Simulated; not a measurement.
A bare Rh wire along [100], 25 atoms a period, stretched and compressed along its axis from its relaxed period of 3.698 Å, atoms relaxed at each length.

All values below come from PBE (plane waves to 420 eV, PAW). Mesh 1×1×16. No spin polarisation, so a magnetic state wasn't tested. Periodic along z alone, with about 11 Å of vacuum beside it. An idealised model, cut from the bulk lattice. Symmetry and one short period hold its shape; lower forms weren't sought. Buckling under compression is shut out by symmetry and the short period. Energies are free energies at a Fermi–Dirac width of 0.05 eV, from the unstrained cell.

```json
[
 {"strain (%)": "-3.0", "energy (meV a period)": "…", "axial force (nN)": "…"},
 {"strain (%)": "-1.5", "energy (meV a period)": "+47", "axial force (nN)": "-2.72"},
 {"strain (%)": "0.0", "energy (meV a period)": "0", "axial force (nN)": "-0.01"},
 {"strain (%)": "+1.5", "energy (meV a period)": "…", "axial force (nN)": "…"},
 {"strain (%)": "+3.0", "energy (meV a period)": "+189", "axial force (nN)": "+5.49"},
 {"strain (%)": "+6.0", "energy (meV a period)": "+747", "axial force (nN)": "+10.62"}
]
```

### Question
What belongs in the gaps?

### Answer

- -3.0, energy (meV a period): +187
- -3.0, axial force (nN): -5.33
- +1.5, energy (meV a period): +47
- +1.5, axial force (nN): +2.71
